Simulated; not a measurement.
The starting structures come from a database of crystals and need not be the phases stable at ambient conditions.

By PBEsol, the system below comes out a metal.

A figure of merit of an interconnect metal is its ballistic conductance per area.

Data:

```
Co2Nb
1.0
    4.80244     0.00000     0.00000
    0.00000     4.80244     0.00000
    2.40122    -2.40122     3.39584
Nb Co
2 4
Direct
  0.50000   0.50000   0.00000
  0.25000   0.25000   0.50000
  0.87500   0.37500   0.25000
  0.37500   0.87500   0.75000
  0.87500   0.87500   0.25000
  0.87500   0.87500   0.75000
```

Space group of this cell: Fd-3m, cubic Laves (MgCu2 type). The cell is taken as given; by PBEsol its mean pressure is -14.3 GPa.

The converged state is weakly ferromagnetic: each Co carries about 0.31 μB, all parallel, and each Nb about -0.03 μB.

The current flows along the normal of the first two printed cell vectors, the (001) plane of the conventional cell. No spin-orbit coupling; the value is a mean over 0.1 eV about the Fermi level. The run is spin-polarised; the ferromagnetic order is imposed and was not compared with others.

Task: Estimate the ballistic conductance per area that the program with PBEsol returns for this system.

Result: 0.90 × 10¹⁵ S/m² for both spins, 0.33 from spin up and 0.57 from spin down (polarisation -27 %).
